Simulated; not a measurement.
# BaTiO3: pressure series

The reference is BaTiO₃ (space group P4mm, No. 99).

```
CELL_PARAMETERS angstrom
      3.97275     0.00000     0.00000
      0.00000     3.97275     0.00000
      0.00000     0.00000     4.11229
ATOMIC_POSITIONS crystal
  Ti 0.50000 0.50000 0.45228
  Ba 0.00000 0.00000 0.93419
  O  0.50000 0.50000 0.89527
  O  0.50000 0.00000 0.41213
  O  0.00000 0.50000 0.41213
```

Cell and atoms are relaxed at each pressure.

Levels (PAW, earlier PAW set): r2SCAN (500 eV, without spin-orbit coupling); HSE06 (420 eV, without spin-orbit coupling).

Band gaps by level, all at the geometries relaxed with r2SCAN:

```csv
case,r2SCAN,HSE06
base,2.23 eV,3.31 eV
pressure −1 GPa,2.23 eV,3.31 eV
pressure 1.8 GPa,2.25 eV,3.32 eV
pressure 4.2 GPa,2.27 eV,3.34 eV
pressure 9 GPa,2.31 eV,3.37 eV
pressure 18 GPa,2.38 eV,3.42 eV
pressure 30 GPa,2.41 eV,3.46 eV
pressure 60 GPa,2.44 eV,3.49 eV
```

Single points use the geometry relaxed with r2SCAN. The hybrid gap comes from the SCF mesh plus the semilocal run's edge points and a few special points and is an upper bound. Load acts through the strain it causes; cell and atoms are relaxed under it. Whether these cells are dynamically stable was not tested. No other phases were tried under pressure. All final runs are without spin polarisation. Along this pressure series the tetragonal distortion shrinks steadily up to 9 GPa and is gone at 18 GPa; the cells at 18 GPa and above are cubic (Pm-3m).
